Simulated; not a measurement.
Computed with PBE (plane waves to 420 eV, PAW).

Electrostatic potential energy of an electron, averaged over planes parallel to the surface, in eV from the Fermi level, for the (11-23) surface of hcp Zn in its 1x1 cell, outermost plane spacing 0.52 Å in the ideal cut:

(z (Å), V (eV)): (4.42, 4.20); (4.71, 4.20); (5.01, 4.20); (5.30, 4.20); (5.59, 4.19); (5.89, 4.18); (6.18, 4.15); (6.48, 4.09); (6.77, 3.96); (7.07, 3.69); (7.36, 3.12); (7.66, 1.94); (7.95, -0.81); (8.24, -6.87); (8.54, -12.63); (8.83, -15.09); (9.13, -12.87); (9.42, -7.29); (9.72, -1.39); (10.01, 0.83); (10.31, 0.28); (10.60, -2.56); (10.89, -5.95); (11.19, -7.86); (11.48, -7.65); (11.78, -6.55); (12.07, -5.79); (12.37, -5.94); (12.66, -6.56); (12.96, -6.29); (13.25, -5.89); (13.54, -6.22); (13.84, -6.49); (14.13, -5.93); (14.43, -5.86); (14.72, -6.65); (15.02, -7.72); (15.31, -7.86); (15.61, -5.91); (15.90, -2.50); (16.19, 0.31); (16.49, 0.85); (16.78, -1.37); (17.08, -7.27); (17.37, -12.86); (17.67, -15.09); (17.96, -12.65); (18.26, -6.90); (18.55, -0.83); (18.84, 1.92); (19.14, 3.11); (19.43, 3.68); (19.73, 3.95); (20.02, 4.08); (20.32, 4.14); (20.61, 4.17); (20.91, 4.18); (21.20, 4.19); (21.49, 4.19); (21.79, 4.20); (22.08, 4.20)

Slab: 21 atoms, 10.4 Å thick at the start (thin: gaps and levels are the slab's own); k 9x6x1, smearing 0.1 eV, dipole-corrected; all atoms relaxed; no symmetry held; no spin, no spin-orbit, no U.

The vacuum level lies 4.20 eV above the Fermi level over the top face and 4.20 eV above it under the bottom face.
